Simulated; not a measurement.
## A computed series for Be: element substitutions

Take Be in the hcp (Mg type) structure (space group P6_3/mmc, No. 194; a = 2.2637 Å, c = 3.5639 Å) as the base.

Each row replaces one element on all its sites; cell and atoms are relaxed.

Level of theory: plane-wave PAW DFT at the r2SCAN level (unnamed code 500 eV), spin-orbit coupling left out.

Base values:

* **Density**: 1.89 g/cm³

Problem. The aim is a density between 8.27 g/cm³ and 8.89 g/cm³. Which of these changes reaches it?
A) Be → Cd
B) Be → Ca
C) Be → B
D) Be → Sr

Solution. A, Be → Cd. It gives 8.47 g/cm³; Be → Sr gives 2.55 g/cm³; Be → B gives 1.92 g/cm³; Be → Ca gives 1.53 g/cm³. Changes not listed may reach it too

Cd is hcp in nature too. The Ca, Sr and B structures are hypothetical phases, relaxed in the symmetry of their start and not tested for stability. Boron doesn't stay close-packed: it relaxes to widely spaced flat layers (a = 1.71 Å, c = 7.42 Å), so its density depends on the weakly held layer spacing.
